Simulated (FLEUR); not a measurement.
# Input and output of a self-consistent single point for HfO2 (I4mm, 3 atoms in the cell) (FLEUR)

Level of theory: PBE, all-electron FLAPW (FLEUR), scalar-relativistic valence.

The input file:

Input of the input generator:

```
HfO2 crystal
&input film=f /
-0.0000000000 4.7855046435 4.7855046435
4.7855046435 -0.0000000000 4.7855046435
4.7855046435 4.7855046435 -0.0000000000
1.0
1.0 1.0 1.0

3
72 0.0098720000 0.0098720000 -0.0098720000
8 0.2500000000 0.2500000000 0.2500000000
8 0.7500000000 0.7500000000 0.7500000000

&comp jspins=1 /
&kpt div1=4 div2=4 div3=4 gamma=t /
&end /
```

```xml
<?xml version="1.0" encoding="UTF-8" standalone="no"?>
<fleurInput fleurInputVersion="0.39">
   <comment>
      HfO2 crystal                                                                                        
   </comment>
   <calculationSetup>
      <cutoffs Kmax="4.4" Gmax="17.6" GmaxXC="17.6" numbands="0"/>
      <scfLoop itmax="100" minDistance="0.00001" maxIterBroyd="25" imix="Anderson" alpha="0.05" precondParam="0.0" spinf="2.0"/>
      <coreElectrons ctail="T" frcor="F" kcrel="0" coretail_lmax="0"/>
      <xcFunctional name="pbe" relativisticCorrections="F"/>
      <magnetism jspins="1"/>
      <soc l_soc="F" theta="0.0" phi="0.0" spav="F"/>
      <expertModes spex="0" secvar="F"/>
      <geometryOptimization l_f="T" forcealpha="1.0" forcemix="BFGS" epsdisp="0.00001" epsforce="0.00001"/>
      <ldaU l_linMix="F" mixParam="0.05" spinf="1.0"/>
   </calculationSetup>
   <cell>
      <bzIntegration valenceElectrons="38.0" mode="hist" fermiSmearingEnergy="0.00073499">
         <kPointListSelection listName="default-1"/>
         <!-- k-points included here -->
         <xi:include xmlns:xi="http://www.w3.org/2001/XInclude" href="kpts.xml"> </xi:include>
      </bzIntegration>
      <!-- symmetry operations included here -->
      <xi:include xmlns:xi="http://www.w3.org/2001/XInclude" href="sym.xml"> </xi:include>
      <bulkLattice scale="1.0">
         <bravaisMatrix>
            <row-1>    0.0000000000000000     4.7855046435000004     4.7855046435000004</row-1>
            <row-2>    4.7855046435000004     0.0000000000000000     4.7855046435000004</row-2>
            <row-3>    4.7855046435000004     4.7855046435000004     0.0000000000000000</row-3>
         </bravaisMatrix>
      </bulkLattice>
   </cell>
   <atomSpecies>
      <species name="Hafnium (Hf)" element="Hf" atomicNumber="72">
         <mtSphere radius="2.44" gridPoints="843" logIncrement="0.016"/>
         <atomicCutoffs lmax="10" lnonsphr="8"/>
         <electronConfig flipSpins="F">
            <coreConfig>(1s1/2) (2s1/2) (2p1/2) (2p3/2) (3s1/2) (3p1/2) (3p3/2) (4s1/2) (3d3/2) (3d5/2) (4p1/2) (4p3/2) (4d3/2) (4d5/2)</coreConfig>
            <valenceConfig>(5s1/2) (5p1/2) (5p3/2) (6s1/2) (4f5/2) (4f7/2) (5d3/2) (5d5/2)</valenceConfig>
            <stateOccupation state="(5d3/2)" spinUp="0.4" spinDown="0.4"/>
            <stateOccupation state="(5d5/2)" spinUp="0.6" spinDown="0.6"/>
         </electronConfig>
         <energyParameters s="6" p="6" d="5" f="5"/>
         <lo type="SCLO" l="0" n="5" eDeriv="0"/>
         <lo type="SCLO" l="1" n="5" eDeriv="0"/>
         <lo type="SCLO" l="3" n="4" eDeriv="0"/>
      </species>
      <species name="Oxygen (O)" element="O" atomicNumber="8">
         <mtSphere radius="1.38" gridPoints="477" logIncrement="0.022"/>
         <atomicCutoffs lmax="6" lnonsphr="4"/>
         <electronConfig flipSpins="F">
            <coreConfig>(1s1/2)</coreConfig>
            <valenceConfig>(2s1/2) (2p1/2) (2p3/2)</valenceConfig>
            <stateOccupation state="(2p1/2)" spinUp="0.6666666666667" spinDown="0.6666666666667"/>
            <stateOccupation state="(2p3/2)" spinUp="1.3333333333333" spinDown="1.3333333333333"/>
         </electronConfig>
         <energyParameters s="2" p="2" d="3" f="4"/>
      </species>
   </atomSpecies>
   <atomGroups>
      <atomGroup species="Hafnium (Hf)">
         <relPos label="                   1">.0098720000 .0098720000 -.0098720000</relPos>
         <force calculate="T" relaxXYZ="TTT"/>
      </atomGroup>
      <atomGroup species="Oxygen (O)">
         <relPos label="                   2">1.000/4.000 1.000/4.000 1.000/4.000</relPos>
         <relPos label="                   3">-1.000/4.000 -1.000/4.000 -1.000/4.000</relPos>
         <force calculate="T" relaxXYZ="TTT"/>
      </atomGroup>
   </atomGroups>
   <output dos="F" band="F" slice="F">
      <checks vchk="F" cdinf="F"/>
      <bandDOS minEnergy="-.5*Htr" maxEnergy="0.5*Htr" sigma="0.015" storeEVData="T"/>
      <vacuumDOS vacdos="F" integ="F" star="F" nstars="0" locx1="0.0" locy1="0.0" locx2="0.0" locy2="0.0" nstm="0" tworkf="0.0"/>
      <unfoldingBand unfoldBand="F" supercellX="1" supercellY="1" supercellZ="1"/>
      <plotting iplot="0" polar="F">
         <plot TwoD="T" vec1="  1.0  0.0  0.0" vec2="  0.0  1.0  0.0" vec3="  0.0  0.0  1.0" zero="  0.0  0.0  0.0" file="plot"/>
      </plotting>
      <chargeDensitySlicing numkpt="0" minEigenval="0.0" maxEigenval="0.0" nnne="0" pallst="F"/>
      <specialOutput eonly="F"/>
      <magneticCircularDichroism mcd="F" energyLo="-10.0" energyUp="0.0"/>
   </output>
  <!-- We include the file relax.xml here to enable relaxations (see documentation) -->
  <xi:include xmlns:xi="http://www.w3.org/2001/XInclude" href="relax.xml"> <xi:fallback/> </xi:include>
</fleurInput>
```

Output, abridged:

```
      Welcome to FLEUR        (www.flapw.de)
      MaX-Release 8.1          (www.max-centre.eu)

 ========== k-point set info ==========
 Selected k-point list: default-1
 k-point list type: mesh
 4 x 4 x 4
 Number of k points: 13

 ------------Calculation Setup---------------------------
 Number of basis functions:          395
 Iteration:     1   Distance:      30.39537397 me/bohr^3
 Iteration:     2   Distance:      26.05482477 me/bohr^3
 Iteration:     3   Distance:      10.16776275 me/bohr^3
 Iteration:     4   Distance:       9.57024674 me/bohr^3
 Iteration:     5   Distance:       5.04023706 me/bohr^3
 Iteration:     6   Distance:       1.46237409 me/bohr^3
   [... 7 lines left out ...]
 Iteration:    14   Distance:       0.00106051 me/bohr^3
 Iteration:    15   Distance:       0.00007386 me/bohr^3
 Iteration:    16   Distance:       0.00003644 me/bohr^3
 Iteration:    17   Distance:       0.00002047 me/bohr^3
 Iteration:    18   Distance:       0.00000453 me/bohr^3
 Reset of history

 Run finished successfully
 Stop message:
   Structural relaxation: new displacements generated

[file out, last iteration]
             iter=     19
          p o t e n t i a l   g e n e r a t o r
[...]
          integral of pseudo charge density inside the slab=        0.000000   0.000000
     coulomb potential in the interstitial region:
          density-coulomb potential integrals
          total density-coulomb potenti   -25911.2835376932
          density-effective potential integrals for spin  1
          total density-effective poten   -2.6338868802E+04
          charge density-energy density integrals
          total charge density-energy d   -3.2714024613E+02
 Updated energy parameters for spin:           1
  Atom    1 6s branch from -1.82 to  2.46 htr. ; e_l =  0.2476
  Atom    1 6p branch from -0.58 to  3.43 htr. ; e_l =  0.3767
  Atom    1 5d branch from -6.97 to  1.06 htr. ; e_l =  0.4038
  Atom    1 5f branch from  0.00 to  2.97 htr. ; e_l =  0.6302
  Atom    1 5s branch from-18.19 to -1.82 htr. ; e_l(l -1.8564
  Atom    1 5p branch from-13.29 to -0.58 htr. ; e_l(l -0.7221
  Atom    1 4f branch from -9.99 to  0.00 htr. ; e_l(l -0.0083
  Atom    2 2s branch from-18.16 to  1.14 htr. ; e_l = -0.3368
  Atom    2 2p branch from -9.99 to  1.47 htr. ; e_l =  0.0848
  Atom    2 3d branch from -9.99 to  6.43 htr. ; e_l =  0.3439
  Atom    2 4f branch from -9.99 to 11.05 htr. ; e_l =  0.5039
[...]
 fermi energy and band-weighting factors:
at   0.00000   0.00000   0.00000   k-weight:    0.015625
   30 eigenvalues :
   -1.856900   -0.699711   -0.699635   -0.699635   -0.307223   -0.203194   -0.015497   -0.015492
   -0.015492   -0.013007   -0.013001   -0.013001   -0.005417    0.186505    0.186505    0.186675
    0.359899    0.361089    0.361089    0.529194    0.531282    0.599388    0.771291    0.771291
    0.772993    0.907218    0.908779    0.908779    1.159227    1.311630
   [... 2 blocks of this kind left out ...]

[...]
FERMIE:
          first approx. to ef    (T=0)  :   0.386453 htr   (energy of the highest occ. eigenvalue)
          number of occ. states  (T=0)  :        247
          first approx. to seigv (T=0)  :  -5.807966 htr
          sum of weights of occ. states :  19.000000
          sum of semicore charge        :   0.000000 e
FERHIS:  Fermi-Energy by histogram:
          bandgap                     :   0.139646 htr
          charge neutrality (T=0)     :   0.000000    (zero if the highest occ. eigenvalue is "entirely" occupied)
          no eigenvalues within 8 tkb of ef reverts to the t=0 k method.
          number of occ. states       :       247
          sum of the valence weights  :   19.000000
          entropy         :   0.000000 *kb htr/K =   0.00000 htr/K
          sum of val. single particle energies:        -5.8079662517 htr
 Direct bandgap for spin            1 :   0.13964639357204323       Htr
 at k-point            7  with k-vector    0.0000000000000000       0.50000000000000000       0.50000000000000000
          valence density: spin= 1
[...]
     l-like charge
     atom     s        p        d        f        total
 -->  1    2.19003  6.09094  1.04873 14.08647   23.45860
 -->  2    1.37394  3.11362  0.00455  0.00054    4.49275
          total charge for spin  1=   38.000000
          interst. charge =       5.555913
          mt charge=             23.458597    4.492745
          total charge  =   38.000000
          z= 72.     r(1)=  0.344013E-05     dx= 0.016000     m.t.index= 843
               n    l     j    energy       weight
               1.   0.   0.5-2395.5150      2.0000
               2.   0.   0.5 -408.9145      2.0000
               2.   1.   0.5 -390.4790      2.0000
   [... 11 lines left out ...]
          atom type    1  (spin 1)
          kinetic energy=  0.163494045380E+05     sum of the eigenvalues= -0.921947383402E+04
          0.00000528  electrons lost from core.
          z=  8.     r(1)=  0.390793E-04     dx= 0.022000     m.t.index= 477
               n    l     j    energy       weight
               1.   0.   0.5  -18.1650      2.0000
          atom type    2  (spin 1)
          kinetic energy=  0.583062503479E+02     sum of the eigenvalues= -0.363300718092E+02
          0.00000161  electrons lost from core.
          total charge for spin  1=   88.000000
          interst. charge =       5.555921
          mt charge=             69.458592    6.492744
          total charge  =   88.000000
          zc=    88.000000     qfix=    1.000000
     t o t a l  e n e r g y
          sum of eigenvalues =             -9297.9419438898
          density-coulomb potential int   -25911.2835376932
          density-effective potential i   -26338.8688022358
          charge density-ex.-corr.energ     -327.1402461299
          el.-nucl. inter. diff. m.t.      18774.7436397057
          Madelung term for atom type:       -48.0950921119
          el.-nucl. inter. diff. m.t.        172.8941609368
          Madelung term for atom type:       -10.9671264247
 ---->    total energy=                   -15248.5551758096 htr
 ---->    (input%tkb*entropy) TS=              0.0000000000 htr
 ---->    free energy=                    -15248.5551758096 htr
      extrapolation for T->0
 ---->    total electron energy=          -15248.5551758096 htr
 ***** TOTAL FORCES ON ATOMS *****
 TOTAL FORCE FOR ATOM TYPE=  1  X=  0.000   Y=  0.000   Z=  0.094
                       FX_TOT= 0.000000 FY_TOT= 0.000000 FZ_TOT=-0.005777
 TOTAL FORCE FOR ATOM TYPE=  2  X=  2.393   Y=  2.393   Z=  2.393
                       FX_TOT= 0.000000 FY_TOT= 0.000000 FZ_TOT= 0.002731
```

The run converged in 18 iterations. FLEUR gives forces in its relaxation mode, with a further iteration, so its stop message speaks of a relaxation.

The starting cell has typed, rounded lattice constants, without a prior relaxation at this level. Its lattice was rescaled by up to half a per cent. One atom was moved a little off its site on purpose. Spin-orbit coupling is off. Values depend on the basis (sphere radii, cutoffs, local orbitals), which need not be converged.

Cost on one core of a shared machine: roughly 50 s.
